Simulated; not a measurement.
**Migration barriers: interstitial Cu in theta Al2O3, charge state +1**

System: interstitial Cu in theta Al2O3 (charge state +1). Method: PBE, PAW (plane waves to 420 eV).

Cell of 120 host sites held at the relaxed PBE lattice; the Γ point alone; Fermi-Dirac width 0.01 eV, spin-restricted; finite-size errors left in. No zero-point or tunnelling terms. The host's phase is taken as given; its stability against other phases was not computed. The charge state is imposed; whether it is stable for some Fermi level was not computed. Sites that were not tried may lie lower.

Barriers: single points on a 2×2×2 k-point mesh shifted by half a step at the bands' geometries.

```csv
Route,Start site over the lowest site run (eV),Hop (Å),Forward barrier (eV),Backward barrier (eV),Neighbours at the start,Neighbours at the saddle,Saddle order,"Forward, on the band's own sampling (eV)"
one Cu atom jumps by itself,0.00,1.47,0.11,0.11,2 O at 1.80 Å,"Al at 2.36; O at 1.84, 2 O at 1.98, O at 2.37 Å",first order,0.13
```

Paths come from CI-NEB runs.   A further band (one Cu atom jumps by itself, 2.94 Å) gave 0.13 eV forward on its own sampling, 0.13 eV above the lowest site run, but a shoulder points to a second hump between its images, so it is not taken as a result.
